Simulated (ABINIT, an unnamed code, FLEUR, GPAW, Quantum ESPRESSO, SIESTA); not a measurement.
**Code comparison for SrAlGeH (P3m1, 4 atoms in the cell)**

Self-consistent single point.

```
SrAlGeH
1.0
    4.26579     0.00000     0.00000
   -2.13289     3.69428     0.00000
    0.00000     0.00000     4.96727
Sr Al Ge H
1 1 1 1
Direct
  0.33333   0.66667   0.00460
  0.00000   0.00000   0.45805
  0.66667   0.33333   0.56130
  0.00000   0.00000   0.10525
```

Shared settings, as the unnamed code writes them: kpoints.mp_grid.grid = 6 6 5; scf.occupations.method = fermi_dirac; scf.occupations.width = 0.01 eV. Potentials and cutoffs stand in the table.

| code | model | pressure (GPa) | largest force (eV/Å) | gap on the mesh (eV) | cutoff |
|---|---|---|---|---|---|
| unnamed code | PBEsol, PAW files made with PBE | -1.95 | 0.079 | 0.843 | default |
| GPAW | PBEsol, GPAW PAW datasets PBEsol (made by gpaw-setup) | -1.51 | 0.073 | 0.835 | 800 eV |
| Quantum ESPRESSO | PBEsol, PseudoDojo standard norm-conserving (PBESOL) pseudopotentials | -1.92 | 0.081 | 0.836 | 80 Ry |
| SIESTA | GGA PBEsol, numerical atomic orbitals DZP, PseudoDojo PBEsol standard norm-conserving potentials (rewritten from UPF to PSML) | 1.59 | 0.154 | 1.008 | grid 400 Ry |
| ABINIT | PBEsol, PAW (JTH v2.0 PBE PAW, files made for PBE) | -1.88 | 0.091 | 0.847 | 60 Ry |
| FLEUR | PBEsol, all-electron FLAPW (FLEUR), scalar-relativistic valence | – | 0.086 | 0.862 | Kmax 4.7 1/bohr |

Size of the force on each atom (eV/Å): Sizes of forces hide their directions.

```json
[
 {"code": "unnamed code", "Sr1": "0.056", "Al2": "0.079", "Ge3": "0.007", "H4": "0.030"},
 {"code": "GPAW", "Sr1": "0.055", "Al2": "0.073", "Ge3": "0.018", "H4": "0.036"},
 {"code": "Quantum ESPRESSO", "Sr1": "0.058", "Al2": "0.081", "Ge3": "0.010", "H4": "0.033"},
 {"code": "SIESTA", "Sr1": "0.038", "Al2": "0.092", "Ge3": "0.154", "H4": "0.027"},
 {"code": "ABINIT", "Sr1": "0.058", "Al2": "0.091", "Ge3": "0.013", "H4": "0.046"},
 {"code": "FLEUR", "Sr1": "0.058", "Al2": "0.086", "Ge3": "0.020", "H4": "0.033"}
]
```

A dash marks a value that a program does not give, or that is left out as unsure.

Gaps are read on the mesh. Another mesh or the band path gives a smaller gap, so these values are not converged in the mesh.

The spread over the programs that give each value: pressure within 3.54 GPa; largest force within 0.081 eV/Å; gap on the mesh within 0.173 eV.

SIESTA uses small atom-centred bases, whose incompleteness enters pressures, forces and empty levels differently from a plane-wave cutoff. FLEUR treats all electrons, but the usual bases taken here (sphere radii, linearisation, local orbitals, empty states) were not tested for convergence, so the values are no reference for the others. The unnamed code's pressure is given at a fixed set of plane waves, as the other plane-wave codes print theirs. In the pressure, SIESTA (by 3.49) lies more than 1 GPa from the median of the plane-wave programs. In the gap, SIESTA (by 0.168) lies more than 0.12 eV from the median of the plane-wave programs. In the force vectors, SIESTA (by 0.165) lies more than 0.08 eV/Å from the median of the plane-wave programs.

On the base mesh (5 5 4) the same programs gave: the unnamed code pressure -1.96 GPa, gap on the mesh 0.710 eV; Quantum ESPRESSO pressure -1.94 GPa, gap on the mesh 0.703 eV; ABINIT pressure -1.90 GPa, gap on the mesh 0.715 eV; GPAW pressure -1.53 GPa, gap on the mesh 0.705 eV; FLEUR gap on the mesh 0.730 eV; SIESTA pressure 1.55 GPa, gap on the mesh 0.964 eV.

The values differ from the base mesh's, so the mesh still matters here: the table compares the programs at equal settings.

The starting cell comes from a database of computed structures (which also holds hypothetical and non-ambient phases and stackings), without a prior relaxation at this level.

Left out of this page: CP2K (on another mesh).

Keys are those of the unnamed code.
